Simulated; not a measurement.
**TiC (model structure, started from the CoSn type, P6/mmm, No. 191, 6 atoms in the cell): properties by level of theory**

| level (code) | equilibrium lattice constant a (Å) | lattice parameter c (Å) | enthalpy of formation (eV/atom) |
|---|---|---|---|
| PBE | … | 2.972 | 0.245 |
| PBEsol | 5.271 | 2.948 | 0.212 |
| PBE-D3(BJ) | … | 2.949 | 0.235 |

Q: Complete the blanks.

A: 
- PBE, equilibrium lattice constant a (Å): 5.327
- PBE-D3(BJ), equilibrium lattice constant a (Å): 5.275

Caveats: a distance lies near a switch of the dispersion term, which can move the cell (PBE-D3(BJ)). The program's density-functional and Hartree–Fock values are scalar-relativistic unless marked +SOC, with PAW data made under PBE.

The computed numbers hold no vibrational or temperature effects.

A model structure was made by putting elements into a prototype or built by hand; it is no filed structure, need not be a known phase, and can be a saddle point held by its symmetry.
